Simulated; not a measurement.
# A computed series for CoSi: response to strain

Consider CoSi (space group P2_13, No. 198; a = 4.4311 Å; non-magnetic). Axes: x, y, z lie along the cube axes.

Strains are applied to the cell and any free atomic positions relax.

Levels (PAW, earlier PAW set): PBE (420 eV, no spin-orbit coupling); r2SCAN (500 eV, without spin-orbit coupling).

The base cell above is that of PBE; each level relaxes its own structures.

Notes on the quantities. pressure: mean of the normal stresses, compression positive.

```csv
case,"pressure, PBE","pressure, r2SCAN"
uniaxial strain ε_yy = −1.27 %,2.9 GPa,3.3 GPa
uniaxial strain ε_zz = −4.59 %,12.1 GPa,___
"strain tensor (xx, yy, zz, yz, xz, xy) = (+0.34, +0.21, +0.57, +0.40, −0.21, +1.21) %",-2.3 GPa,___
"strain tensor (xx, yy, zz, yz, xz, xy) = (−1.86, +0.12, −0.01, −0.13, −0.71, +0.88) %",4.2 GPa,4.8 GPa
```

### Question
What belongs in the blanks?

### Answer

- uniaxial strain ε_zz = −4.59 %, pressure, r2SCAN: 13.6 GPa
- strain tensor (xx, yy, zz, yz, xz, xy) = (+0.34, +0.21, +0.57, +0.40, −0.21, +1.21) %, pressure, r2SCAN: -2.6 GPa

The two levels differ most for the uniaxial strain ε_zz = −4.59 %, where r2SCAN gives the higher pressure. They put the cases in the same order.

No phonon test of stability was made. Seeded moments were not kept for the base. All final runs are without spin polarisation.
